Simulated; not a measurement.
Consider a (001) superlattice of 4 unit cells of SrHfO3 and 4 of NaNbO3 (both in the cubic perovskite type), in-plane lattice that of SrHfO3; the last plane of NaNbO3 is replaced by that of SrHfO3, so both interfaces are alike; the cell holds Sr4O24Hf5Na4Nb3 (SrHfO3 and NaNbO3 held in this type, which need not be the stable form; untilted and non-polar, as the cell's symmetry holds it, where a distortion can lie lower).

Computed with PBE (plane waves to 420 eV, PAW). No spin–orbit coupling; the runs are not spin-polarised. Its k-point mesh 9×9×1, Fermi–Dirac width 0.05 eV.

### Question
Predict its period and gap.

### Answer
| Property | Result |
|---|---|
| period | 32.58 Å |
| in-plane lattice vector | 4.150 Å |
| strain of bulk NaNbO3 held on this lattice, in plane and along the normal | +4.38 %, then -1.34 % |
| PBE gap of the superlattice by band count | none: with Hf in place of one Nb the cell is one electron short of filled bands, so that it is metallic at this level (a hole from the interfaces' make-up, not a sign that either compound lacks a gap) |
| band offsets | not given, since the middle of a layer isn't like its bulk (the averaged potential bends, or planes rumple or pair) |
